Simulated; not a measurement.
```xyz
6
Lattice="3.3720 0.0000 0.0000 -1.6860 2.9202 0.0000 0.0000 0.0000 27.3200" Properties=species:S:1:pos:R:3 pbc="T T T"
S      1.6860     0.9734     8.8952
Ti     0.0000     0.0000    10.3252
S      0.0000     1.9468    11.7467
Se     0.0000     1.9468    15.0506
Ta     0.0000     0.0000    16.7403
Se     0.0000     1.9468    18.4520
```

These are PBE+D3(BJ) (plane waves to 420 eV, PAW) values and carry that method's errors. Spin–orbit coupling is left out; the runs are not spin-polarised. Its k-point mesh 15×15×1, Fermi–Dirac width 0.05 eV. A dipole correction is on.

### Question
Name the layers and their stacking, and give its binding.

### Answer
TaSe2 (1×1) on TiS2 (1×1), started at parallel, shifted by (2/3,1/3) (TiS2 octahedral (1T); TaSe2 trigonal-prismatic (1H); facing Se atop S, which symmetry holds and which is mostly a maximum against sliding; layers strained to one cell).
```
Quantity                                                                  Value
-------------------------------------------------------------  ----------------
step of the vacuum level across the stack (top less bottom)            -0.41 eV
in-plane strain of TaSe2 against the same sheet relaxed alone            -1.9 %
interaction energy of the frozen layers                            -25.2 meV/Å²
interaction energy without the D3 term at this geometry             +3.7 meV/Å²
work functions of the lower and upper faces                    5.76 and 5.36 eV
```
